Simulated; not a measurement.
Functionals compared on the (001) surface of tetragonal HfO2 (a metastable polymorph) in its 1x1 cell (cut with top plane O, bottom plane O), outermost plane spacing 1.02 Å in the ideal cut, in the program (plane waves, PAW). The structure was relaxed with PBE; the other rows are single points on it, each with its references at the same level. Cutoff 420 eV (500 eV for r2SCAN). Ionisation potential less electron affinity is the bulk band gap; PBE's edges come from a band calculation, the others move with the bulk's levels on the slab's mesh. HSE06 used the coarser mesh 4x4x1.

Model: 15-atom slab, Hf5O10, 12.6 Å thick at the start, 7x7x1 mesh, Fermi-Dirac 0.025 eV, dipole correction, all atoms relaxed; start symmetry kept, larger cells not searched; no spin, no spin-orbit, no U. These notes are the PBE run's.

```tsv
functional	surface energy (J/m²)	ionisation potential (eV)	electron affinity (eV)	rough cost of the single point
PBE	1.10	7.66	2.99	–
LDA	1.68	8.00	3.55	about 90 core-seconds (a rough figure)
PBEsol	1.40	7.71	3.16	roughly 80 core-seconds
RPBE	0.79	7.51	2.76	about 80 core-seconds (a rough figure)
r2SCAN	…	…	…	about 2.3 core-minutes (a rough figure)
HSE06	1.34	8.76	2.45	around 9 core-minutes (rough)
```

### Question
Some entries are withheld; supply them.

### Answer

- r2SCAN, surface energy (J/m²): 1.45
- r2SCAN, ionisation potential (eV): 8.04
- r2SCAN, electron affinity (eV): 2.83

The program is a first-principles code.
